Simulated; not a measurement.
Data:

```yaml
crystal:
  lattice:
    - [3.04152, 0.00000, 0.00000]
    - [-1.52076, 2.63404, 0.00000]
    - [0.00000, 0.00000, 4.65795]
  atoms:
    - { symbol: C, position: [0.00000, 0.00000, 0.00000] }
    - { symbol: W, position: [0.33333, 0.66667, 0.25452] }
    - { symbol: W, position: [0.66667, 0.33333, 0.74548] }
```

No spin polarisation.

All numbers come from r2SCAN+rVV10, without spin-orbit coupling. Γ-centred 18×18×10 mesh, Fermi–Dirac width 0.05 eV.

Task: Predict the pressure, band gap and space group.

Result: The pressure (mean of the normal stresses, compression positive) is -0.9 GPa and the band gap is zero. The space group comes out as P-3m1 (No. 164).

The cells carry an imposed strain or load. No phonon test of stability was made. The final runs are not spin-polarised. The cell was made from W2C (space group P-3m1, No. 164) by this change: uniaxial strain ε_zz = +0.23 %.
